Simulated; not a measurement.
Where the default PAW files enter, the runs use the earlier of the program's two default sets.

By PBEsol, the system below comes out a metal.

```
CELL_PARAMETERS angstrom
      4.68085     0.00000     0.00000
     -2.34042     4.05373     0.00000
      2.34042     1.35124     0.95547
ATOMIC_POSITIONS crystal
  Ta 0.00000 0.00000 0.00000
```

Space group of this cell: Im-3m, bcc (W type). The cell is taken as given; by PBEsol its mean pressure is -5.1 GPa.

These are PBEsol (plane waves, PAW) values and carry that method's errors.

The current runs along the normal of the first two printed vectors; no spin-orbit coupling. Scaled by the factor s: all lengths (ions clamped). The meshes follow the cell: 60×60×60 and 24×24 across at s = 0.98, 58×58×58 and 24×24 across at s = 1.00, 58×58×58 and 24×24 across at s = 1.02.

```tsv
s	mean pressure (GPa)	ballistic conductance per area (both spins) (× 10¹⁵ S/m²)
0.98	7.7	1.85
1.00	-5.1	1.76
1.02	-15.0	?
```

Take the slope of the ballistic conductance per area (both spins) against ln s from the two given rows, extrapolate to s = 1.02, and say what the run there gives.

Slope = (1.85 − 1.76) / ln 0.98 = -4.45 × 10¹⁵ S/m². The line gives 1.76 + (-4.45) × ln 1.02 = 1.67 × 10¹⁵ S/m². The run gives 1.64 × 10¹⁵ S/m², slightly under the line. A gap this small is close to the rounding of the table and the scatter to be expected of a 24×24 mesh across, so it doesn't establish a curvature.
